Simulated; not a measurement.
Start of a relaxation of fluorographene on graphane (layers strained to one cell):

```xyz
8
Lattice="2.5328 0.0000 0.0000 -1.2664 2.1935 0.0000 0.0000 0.0000 26.3350" Properties=species:S:1:pos:R:3 pbc="T T T"
C      0.0000     1.4623    10.1000
C      1.2664     0.7312    10.5878
H      0.0000     1.4623     9.0000
H      1.2664     0.7312    11.6878
C      0.0000     0.0000    15.5379
C      0.0000     1.4623    15.9851
F      0.0000     0.0000    14.1878
F      0.0000     1.4623    17.3352
```

Method: PBE+D3(BJ) (plane waves to 420 eV, PAW). No spin–orbit coupling. Its k-point mesh 15×15×1, Fermi–Dirac width 0.01 eV. A dipole correction is on.

Held fixed: the whole cell; free forces relaxed under 0.012 eV/Å.

### Question
What does it relax into, and how much energy is released?

### Answer
The energy falls by 0.102 eV, and the end has space group P3m1, which the start had and the run cannot lower; the largest move of an atom within the cell is 0.056 Å (F7).

```xyz
8
Lattice="2.5328 0.0000 0.0000 -1.2664 2.1935 0.0000 0.0000 0.0000 26.3350" Properties=species:S:1:pos:R:3 pbc="T T T"
C      0.0000     1.4623    10.1242
C      1.2664     0.7312    10.5829
H      0.0000     1.4623     9.0153
H      1.2664     0.7312    11.6904
C      0.0000     0.0000    15.5045
C      0.0000     1.4623    16.0001
F      0.0000     0.0000    14.1322
F      0.0000     1.4623    17.3720
```
